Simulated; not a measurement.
Carrier properties of MgO under load (space group I4/mmm)

```
CELL_PARAMETERS angstrom
      0.00000     2.05738     2.13955
      2.05738     0.00000     2.13955
      2.05738     2.05738     0.00000
ATOMIC_POSITIONS crystal
  Mg 0.00000 0.00000 0.00000
  O  0.50000 0.50000 0.50000
```

Calculation: PBE, rigid bands (plane waves, PAW, scalar-relativistic). Condition of this run: biaxial stress in (001) of 9 GPa (compression positive) (the target of the relaxation). How the cell was made: cell and atoms relaxed with PBEsol, then loaded as said.

```json
{
  "band_gap": "4.99 eV",
  "electron conductivity mass (300 K, dilute)": "0.38 (x), 0.38 (y), 0.35 (z) mₑ",
  "hole conductivity mass (300 K, dilute)": "2.3 (x), 2.3 (y), 1.57 (z) mₑ",
  "effective density of states N_c (300 K)": "5.5e18 cm⁻³",
  "effective density of states N_v (300 K)": "7.9e19 cm⁻³",
  "density_of_states_mass_electrons": "0.36 mₑ",
  "density_of_states_mass_holes": "2.2 mₑ",
  "Seebeck coefficient, n-type 1e19 cm⁻³, 300 K": "-177 μV/K",
  "best n-type power factor at 300 K for τ = 10 fs (best axis; densities from 1e16 to 1e21 cm⁻³ tried, whether or not they can be reached)": "2.6 μW/(cm·K²) at 3e19 cm⁻³",
  "Seebeck coefficient, p-type 1e19 cm⁻³, 300 K": "441 μV/K"
}
```

Rigid bands; masses and Seebeck coefficients take one relaxation time τ for all states and one kind of carrier; polarons and phonon drag are left out. Spin-orbit coupling is left out. Geometry: cell and atoms relaxed with PBEsol.
